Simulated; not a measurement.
Consider AgCl in the rock salt structure (space group Fm-3m, No. 225; a = 5.6115 Å). Axes: x, y, z lie along the cube axes.

Computed with PBE (PAW; 420 eV plane waves; without spin-orbit coupling).

Base values:

- Smallest direct gap = 2.88 eV

Perturbation: a free-standing slab of 5 layers (10 atoms, 2 a layer) is cut normal to the z axis, with 15 Å of vacuum and the in-plane cell held at bulk.

Task: How does this affect the smallest direct gap?

Result: The smallest direct gap shrinks by 0.58 eV to 2.30 eV.

Task: How does this affect the excess energy per area of both faces?

Result: The excess energy per area of both faces (slab less bulk energy over the cell's area: twice a surface energy) amounts to 0.25 J/m².

Slab and bulk use different k-meshes, which limits the precision of the excess energy. No phonon test of stability was made.
